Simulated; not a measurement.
# Response to strain in CsSnBr3

Take CsSnBr₃ in the cubic perovskite structure (space group Pm-3m, No. 221; a = 5.764 Å) as the base. Axes: x, y, z lie along the cube axes.

Strains are applied to the cell and any free atomic positions relax; under biaxial strain the out-of-plane vector relaxes too; under stress the whole cell relaxes.

The values are results of PBEsol, no spin-orbit coupling, not measurements.

Notes on the quantities. energy relative to the base: free energy F.

| case | volume per atom | band gap | energy relative to the base | space group |
|---|---|---|---|---|
| base | 38.31 Å³ | 0.22 eV | 0 meV/atom | Pm-3m (No. 221) |
| biaxial strain +0.88 %, plane normal [001], relaxed out of plane | 38.90 Å³ | 0.27 eV | +1.0 meV/atom | P4/mmm (No. 123) |
| biaxial strain −4.34 %, plane normal [110], relaxed out of plane | 36.48 Å³ | zero | +18 meV/atom | Cmmm (No. 65) |
| biaxial strain +1.03 %, plane normal [111], relaxed out of plane | 38.57 Å³ | 0.21 eV | +0.6 meV/atom | R-3m (No. 166) |
| uniaxial strain ε_xx = +1.49 % | 38.88 Å³ | 0.23 eV | +1.3 meV/atom | P4/mmm (No. 123) |
| uniaxial strain ε_yy = +1.87 % | 39.03 Å³ | 0.23 eV | +2.0 meV/atom | P4/mmm (No. 123) |
| uniaxial stress, 8 GPa compression along x | 35.62 Å³ | zero | +77 meV/atom | P4/mmm (No. 123) |

A case with no gap was solved on a k-mesh chosen for an insulator, which is coarse for it. Beyond what the load breaks, stability against distortions was not tested. The final runs are not spin-polarised. Many cubic perovskites are stable only at high temperature; tilts and polar distortions were not tested. Gaps under 0.05 eV, about the width of the smearing, are given as zero. The zero or small gap of CsSnBr3 can change with the level of theory.
